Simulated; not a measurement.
The parent structure is RuO$_{2}$ in the rutile structure (space group P4_2/mnm, No. 136; a = 4.523 Å, c = 3.119 Å).

(Cell as relaxed with PBE.)

Levels (PAW): PBE (420 eV, scalar-relativistic without spin-orbit coupling); PBEsol (420 eV, without spin-orbit coupling).

Each level relaxes its own structure.

```csv
base,PBE,PBEsol
volume per atom,10.64 Å³,10.28 Å³
lattice parameter a,452.3 pm,446.6 pm
band gap,zero,zero
```

Modification: a negative pressure, −1 GPa.

| quantity | PBE | PBEsol |
|---|---|---|
| lattice parameter a | 453.1 pm | 447.3 pm |
| c/a ratio | 0.689 | 0.692 |
| band gap | zero | zero |

PBE's lattice parameter a lies 5.8 pm above PBEsol's (1.3 %); PBE's c/a ratio lies 0.003 below PBEsol's; the two agree on the band gap. Neither level is exact; PBEsol is the comparison here, not a measurement.

Load acts through the strain it causes; cell and atoms are relaxed under it. No phonon test of stability was made. No Hubbard U is applied; rutile RuO$_{2}$ is a metal in experiment too. The final runs are not spin-polarised.
